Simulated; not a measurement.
A geometry from early in the relaxation of the (100) surface of rock-salt TiC, half the C sites of the top plane empty, c(2x2) (bottom of the slab: a bare face, its two planes held).

```
CELL_PARAMETERS angstrom
      3.06391     3.06391     0.00000
     -3.06391     3.06391     0.00000
      0.00000     0.00000    27.00000
ATOMIC_POSITIONS crystal
  C  0.00000 0.00000 0.29940
  C  0.50000 0.50000 0.29940
  Ti 0.50000 0.00000 0.29940
  Ti 0.00000 0.50000 0.29940
  C  0.50000 0.00000 0.37964
  C  0.00000 0.50000 0.37964
  Ti 0.00000 0.00000 0.37964
  Ti 0.50000 0.50000 0.37964
  C  0.00000 0.00000 0.45988
  C  0.50000 0.50000 0.45988
  Ti 0.50000 0.00000 0.45988
  Ti 0.00000 0.50000 0.45988
  C  0.50000 0.00000 0.54012
  C  0.00000 0.50000 0.54012
  Ti 0.00000 0.00000 0.54012
  Ti 0.50000 0.50000 0.54012
  C  0.00000 0.00000 0.62036
  C  0.50000 0.50000 0.62036
  Ti 0.50000 0.00000 0.62036
  Ti 0.00000 0.50000 0.62036
  C  0.00000 0.50000 0.70060
  Ti 0.00000 0.00000 0.70060
  Ti 0.50000 0.50000 0.70060
```

Slab: 23 atoms, 10.8 Å thick at the start with caps and adatoms (thin: gaps and levels are the slab's own); k 9x9x1, smearing 0.1 eV, dipole-corrected; one frame; start symmetry kept, larger cells not searched; no spin, no spin-orbit, no U.

Question: Which of the free atoms feel forces over three tenths of the largest in PBE, and what are they? Held atoms (counted from 1): 1, 2, 3, 4, 5, 6, 7, 8.

Answer: 

| atom | Fx (eV/Å) | Fy | Fz |
|---|---|---|---|
| C21 | 0.00 | 0.00 | 1.64 |
| Ti19 | 0.00 | 0.00 | -1.45 |
| Ti22 | 0.00 | 0.00 | -1.37 |
| Ti23 | 0.00 | 0.00 | -1.37 |
| C17 | 0.00 | 0.00 | 1.16 |
| C18 | 0.00 | 0.00 | 1.16 |
| C13 | 0.00 | 0.00 | 0.54 |
